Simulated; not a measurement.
Take CdSiP₂ in the chalcopyrite structure (space group I-42d, No. 122; a = 5.6441 Å, c = 10.5000 Å) as the base. Axes: x, y, z lie along a, b, c of the conventional cell.

Perturbation: uniaxial strain ε_zz = +0.90 %, all other strain components held at zero; the atoms relax in the strained cell.

Levels (PAW): PBEsol (420 eV, scalar-relativistic without spin-orbit coupling); r2SCAN (500 eV, no SOC); HSE06 (420 eV, scalar-relativistic without spin-orbit coupling).

One geometry, relaxed with PBEsol, under each level:

| level | band gap | lowest conduction level above the VBM at special points | pressure |
|---|---|---|---|
| PBEsol | 1.31 eV | Γ 1.31 eV; S₀ 1.67 eV; S 1.67 eV; M 1.82 eV | -0.71 GPa |
| r2SCAN | 1.66 eV | Γ 1.66 eV; S₀ 2.01 eV; S 2.01 eV; M 2.18 eV | 0.53 GPa |
| HSE06 | 2.06 eV | Γ 2.06 eV; S₀ 2.46 eV; S 2.46 eV | – |

Single points use the geometry relaxed with PBEsol. Their cutoffs differ, which shifts pressures a little. Whether these cells are dynamically stable was not tested.
